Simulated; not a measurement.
## SiO2 (model structure, started from the 3R-MoS2 type, R3m, No. 160, 3 atoms in the cell): properties by level of theory

| level (code) | lattice constant a (Å) | c axis length (Å) | enthalpy of formation (eV/atom) |
|---|---|---|---|
| PBE | 2.624 | 17.613 | -1.710 |
| PBEsol | 2.604 | 17.207 | -1.862 |
| PBE-D3(BJ) | 2.613 | 14.853 | -1.776 |

The program's density-functional and Hartree–Fock values are scalar-relativistic unless marked +SOC, with PAW data made under PBE.

The structure is layered, and PBE and PBEsol have no dispersion term to hold the layers together. Their c axis lengths are rough: the relaxations stopped with a small compressive stress left along c (about 0.02 GPa), which would push the soft layer spacing further apart. The difference in c between these two levels should not be read as an effect of the functional.

The computed numbers hold no vibrational or temperature effects.

A model structure was made by putting elements into a prototype or built by hand; it is no filed structure, need not be a known phase, and can be a saddle point held by its symmetry.

The program is a first-principles code.
